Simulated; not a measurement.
The reference is HgTe in the zinc blende structure (space group F-43m, No. 216).

```yaml
crystal:
  lattice:
    - [0.00000, 3.28639, 3.28639]
    - [3.28639, 0.00000, 3.28639]
    - [3.28639, 3.28639, 0.00000]
  atoms:
    - { symbol: Hg, position: [0.00000, 0.00000, 0.00000] }
    - { symbol: Te, position: [0.25000, 0.25000, 0.25000] }
```

All numbers come from DFT with r2SCAN, PAW potentials and a 500 eV plane-wave cutoff, scalar-relativistic without spin-orbit coupling.

Base values:

| Quantity | Value |
|---|---|
| Pressure | 0.0 GPa |
| Band gap | zero |

The change: every lattice vector is shortened by 3.00 %; the atoms relax in the strained cell.

Q: Estimate the effect on the energy relative to the base.

A: The energy goes up by 41 meV/atom.

Q: What happens to the pressure?

A: The pressure goes from zero to 4.6 GPa.

Q: What does the calculation give for the band gap after the change?

A: The band gap is still zero.

Spin-orbit coupling, missing from the scalar runs, can matter with Hg and Te. No phonon test of stability was made. The final runs are not spin-polarised. The zero gap of the base agrees with experiment: zinc blende HgTe is a semimetal with an inverted band order.
